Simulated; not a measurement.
**Mg3Sb2: pressure series**

Start from Mg₃Sb₂ (space group P-3m1, No. 164).

```
CELL_PARAMETERS angstrom
      4.56691     0.00000     0.00000
     -2.28346     3.95506     0.00000
      0.00000     0.00000     7.24702
ATOMIC_POSITIONS crystal
  Sb 0.33333 0.66667 0.22875
  Sb 0.66667 0.33333 0.77125
  Mg 0.00000 0.00000 0.00000
  Mg 0.33333 0.66667 0.63354
  Mg 0.66667 0.33333 0.36646
```

Cell and atoms are relaxed at each pressure.

Calculations: r2SCAN, without spin-orbit coupling.

Computed cases, in order: pressure −2 GPa; pressure −1 GPa; 0 GPa (base); pressure 1.8 GPa; pressure 4.2 GPa; pressure 9 GPa; pressure 18 GPa; pressure 30 GPa; pressure 45 GPa; pressure 60 GPa.

Q: Between which two neighbouring cases does the band gap open or close?

A: Between pressure 18 GPa (0.09 eV) and pressure 30 GPa (zero). The whole series: pressure −2 GPa: 0.62 eV; pressure −1 GPa: 0.63 eV; 0 GPa (base): 0.61 eV; pressure 1.8 GPa: 0.55 eV; pressure 4.2 GPa: 0.48 eV; pressure 9 GPa: 0.34 eV; pressure 18 GPa: 0.09 eV; pressure 30 GPa: zero; pressure 45 GPa: zero; pressure 60 GPa: zero.

With Sb present, leaving out spin-orbit coupling can change the band edges. Load acts through the strain it causes; cell and atoms are relaxed under it. Whether these cells are dynamically stable was not tested. No other phases were tried under pressure. The final runs are not spin-polarised. The zero or small gap of Mg3Sb2 under pressure 18 GPa, Mg3Sb2 under pressure 30 GPa, Mg3Sb2 under pressure 45 GPa and Mg3Sb2 under pressure 60 GPa can change with the level of theory.
